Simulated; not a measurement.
Band offsets of ZnO less GaN at a (10-10) junction, both in the wurtzite type on the lattice of ZnO strained by +1 %, plain interfaces, from a 4/4 superlattice relaxed at PBE. Every level ran on that geometry; hybrids on coarser meshes.

Levels used, each named beside its values: PBE (plane waves to 420 eV, PAW); r2SCAN (plane waves to 500 eV, PAW); HSE06 (plane waves to 420 eV, PAW); HSE06 with spin-orbit coupling (plane waves to 420 eV, PAW). Geometries and values that name no level are of the first. Values not marked SOC have no spin–orbit coupling; PBE gaps are too small against experiment. Its k-point mesh 7×5×1, Fermi–Dirac width 0.01 eV. HSE06 ran on meshes of its own (6×4×4, 5×3×1, 5×3×3); its edges and gaps are taken over the mesh and over extra points off it, mostly where PBE has its edges.

```
level                     valence offset (eV)  conduction offset (eV)  alignment
------------------------  -------------------  ----------------------  ---------
PBE                                     -0.47                   -1.09    type II
r2SCAN                                  -0.56                   -1.15    type II
HSE06 edges, PBE line-up                    ?                       ?          ?
HSE06                                       ?                       ?          –
HSE06+SOC                                   ?                       ?          ?
```

Fill in the missing entries.


- HSE06 edges, PBE line-up, valence offset (eV): -0.91
- HSE06 edges, PBE line-up, conduction offset (eV): -1.07
- HSE06 edges, PBE line-up, alignment: type II
- HSE06, valence offset (eV): -0.98
- HSE06, conduction offset (eV): -1.13
- HSE06+SOC, valence offset (eV): -0.98
- HSE06+SOC, conduction offset (eV): -1.13
- HSE06+SOC, alignment: type II

Against the last row, PBE's valence offset differs by +0.51 eV and its conduction offset by +0.04 eV (PBE less that row).
